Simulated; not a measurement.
Band offsets of CdSe against CdS

Offsets in eV, CdSe less CdS, by the potential line-up in superlattices of n layers of CdS and m of CdSe; unequal periods and cells without a usable line-up are left out; lattices are PBE's; HSE06 edges stand on the PBE line-up; where a layer carries a field, the mean of both interfaces. Materials are held in the type named, stable or not.

Values marked by level come from PBE (plane waves to 420 eV, PAW); HSE06 (plane waves to 420 eV, PAW). Geometries and values that name no level are of the first. No spin–orbit coupling; PBE gaps are too small against experiment. HSE06 ran on meshes of its own (6×6×3); its edges and gaps are taken over the mesh and over extra points off it, mostly where PBE has its edges.

```json
[
 {"type and plane": "(1) wurtzite (0001)", "in-plane lattice": "CdSe +1 %", "n/m": "6/6", "interfaces": "plain", "ΔEv PBE": "+0.34", "ΔEc PBE": "-0.04", "ΔEv HSE06": "+0.39", "ΔEc HSE06": "-0.04"},
 {"type and plane": "(2) wurtzite (0001)", "in-plane lattice": "CdSe +2 %", "n/m": "6/6", "interfaces": "plain", "ΔEv PBE": "+0.35", "ΔEc PBE": "-0.05", "ΔEv HSE06": "+0.41", "ΔEc HSE06": "-0.05"},
 {"type and plane": "(3) wurtzite (0001)", "in-plane lattice": "CdSe", "n/m": "6/6", "interfaces": "plain", "ΔEv PBE": "+0.36", "ΔEc PBE": "-0.03", "ΔEv HSE06": "+0.42", "ΔEc HSE06": "-0.04"},
 {"type and plane": "(4) wurtzite (0001)", "in-plane lattice": "CdS +3 %", "n/m": "6/6", "interfaces": "plain", "ΔEv PBE": "+0.44", "ΔEc PBE": "-0.02", "ΔEv HSE06": "+0.50", "ΔEc HSE06": "-0.04"},
 {"type and plane": "(5) wurtzite (0001)", "in-plane lattice": "CdS", "n/m": "6/6", "interfaces": "plain", "ΔEv PBE": "+0.64", "ΔEc PBE": "-0.05", "ΔEv HSE06": "+0.71", "ΔEc HSE06": "-0.07"},
 {"type and plane": "(6) wurtzite (10-10)", "in-plane lattice": "CdSe", "n/m": "4/4", "interfaces": "plain", "ΔEv PBE": "+0.20", "ΔEc PBE": "-0.02", "ΔEv HSE06": "–", "ΔEc HSE06": "–"},
 {"type and plane": "(7) wurtzite (10-10)", "in-plane lattice": "CdS", "n/m": "4/4", "interfaces": "plain", "ΔEv PBE": "+0.53", "ΔEc PBE": "-0.08", "ΔEv HSE06": "–", "ΔEc HSE06": "–"},
 {"type and plane": "(8) wurtzite (11-20)", "in-plane lattice": "CdSe", "n/m": "7/7", "interfaces": "plain", "ΔEv PBE": "+0.19", "ΔEc PBE": "___", "ΔEv HSE06": "–", "ΔEc HSE06": "–"},
 {"type and plane": "(9) wurtzite (11-20)", "in-plane lattice": "CdS", "n/m": "7/7", "interfaces": "plain", "ΔEv PBE": "+0.47", "ΔEc PBE": "-0.09", "ΔEv HSE06": "–", "ΔEc HSE06": "–"}
]
```

Task: Fill in the missing entries.

Result: 
- (8) wurtzite (11-20), ΔEc PBE: +0.02
